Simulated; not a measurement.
H interstitial started on C in 4H silicon carbide: one set of geometries, relaxed with PBE, evaluated (PAW, plane waves to 420 eV, 500 eV under r2SCAN) with PBE, r2SCAN.

Details: 96-site cell; 2×2×2 shifted k-points; start: bound to C(k), open side; after relaxation H is bound to C only at charge +1 (C–H 1.12 Å), and at charges 0 and −1 it sits amid four Si atoms (about 1.9 and 1.8 Å away); charged states image-corrected; finite-size errors of tenths of an eV; flagged in the runs: a host whose relaxation on this sampling wasn't shown to rest.

| quantity | PBE | r2SCAN |
|---|---|---|
| host gap (eV) | 2.23 | [?] |
| ε(+1/0) above the VBM (eV), not thermodynamic with PBE | 1.73 | [?] |
| ε(0/−1) above the VBM (eV), not thermodynamic with PBE | 0.65 | [?] |
| neutral formation energy against H2 molecule in a box (eV) | 2.84 | [?] |
| largest moment on one atom at charge 0 (μB) | 0.32 | [?] |

**Question.** Given the lower rungs, what does r2SCAN give?

**Answer.** 
- host gap (eV), r2SCAN: 2.59
- ε(+1/0) above the VBM (eV), not thermodynamic with PBE, r2SCAN: 1.93
- ε(0/−1) above the VBM (eV), not thermodynamic with PBE, r2SCAN: 0.75
- neutral formation energy against H2 molecule in a box (eV), r2SCAN: 3.00
- largest moment on one atom at charge 0 (μB), r2SCAN: 0.35

The program is a first-principles code.
